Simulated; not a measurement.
We consider cubic perovskite RbZnF₃, described by rVV10 (PAW).

Run with plane-wave cutoff 520 eV, 8×8×8 k mesh, Fermi–Dirac smearing 0.01 eV, scalar-relativistic PAW data made under PBE.

Energies at three volumes about the minimum:

| V (Å³/atom) | E − E_lowest (meV/atom) |
|---|---|
| 14.064 | 1.43 |
| 14.351 | 0.00 |
| 14.638 | 1.34 |

Q: Fit a parabola by hand: where is the minimum, what lattice constant follows, and what is the bulk modulus?

A: Slopes: (0.00 − 1.43)/(14.351 − 14.064) = -4.983 and (1.34 − 0.00)/(14.638 − 14.351) = 4.669 meV/Å³. Curvature E″ = 2 × (4.669 − (-4.983))/(14.638 − 14.064) = 33.631 meV/Å⁶. From the middle of the first interval, the slope vanishes at V0 = 14.2075 − (-4.983)/33.631 = 14.356 Å³/atom. B = V0 E″ = 14.356 × 33.631 meV/Å³ × 0.1602 GPa per meV/Å³ = 77.4 GPa. With 5 atoms in the cube, a = (5 × 14.356)^(1/3) = 4.156 Å. The full Birch–Murnaghan fit to all volumes gives V0 = 14.350 Å³/atom and B0 = 77.3 GPa.

Measured, for comparison: equilibrium volume per atom 14.01 Å³/atom (temperature not stated, no zero-point or thermal correction; as tabulated in Moreira and Dias (2007), arXiv:cond-mat/0703451). Computed (rounded) less measured: equilibrium volume per atom +2.4 %.
